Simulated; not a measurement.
Consider a (110) superlattice of 7 layers of ScN and 7 of TiN (both in the rock salt type), in-plane lattice that of TiN; the cell holds Sc7N14Ti7.

The numbers are results of PBE (plane waves to 420 eV, PAW), not measurements. No spin–orbit coupling; the runs are not spin-polarised. Its k-point mesh 12×9×2, Fermi–Dirac width 0.05 eV.

**Question.** Predict its period.

**Answer.** period: 22.01 Å
in-plane lattice vector: 3.003 Å
